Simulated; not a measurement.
Start of a relaxation of zinc blende CuCl, (110) cell, strained to BeSe (held in plane at the lattice of BeSe):

```xyz
4
Lattice="3.6615 0.0000 0.0000 0.0000 5.1780 0.0000 0.0000 0.0000 3.9619" Properties=species:S:1:pos:R:3 pbc="T T T"
Cu     0.0000     0.0000     0.0000
Cl     1.8308     1.2945     0.0000
Cu     1.8308     2.5890     1.9810
Cl     0.0000     3.8835     1.9810
```

Computed with PBE (plane waves to 420 eV, PAW). Scalar-relativistic, without spin–orbit coupling. Its k-point mesh 9×6×8, Fermi–Dirac width 0.01 eV.

Held fixed: cell quantities a, b, angles; free forces relaxed under 0.01 eV/Å.

Task: What does it relax into, and how much energy is released?

Result: The energy falls by 0.055 eV, and the end has space group Imm2, which the start had and the run cannot lower.

```xyz
4
Lattice="3.6615 0.0000 0.0000 0.0000 5.1780 0.0000 0.0000 0.0000 4.0313" Properties=species:S:1:pos:R:3 pbc="T T T"
Cu     0.0000    -0.0886     0.0000
Cl     1.8308     1.3830     0.0000
Cu     1.8308     2.5004     2.0156
Cl     0.0000     3.9720     2.0156
```
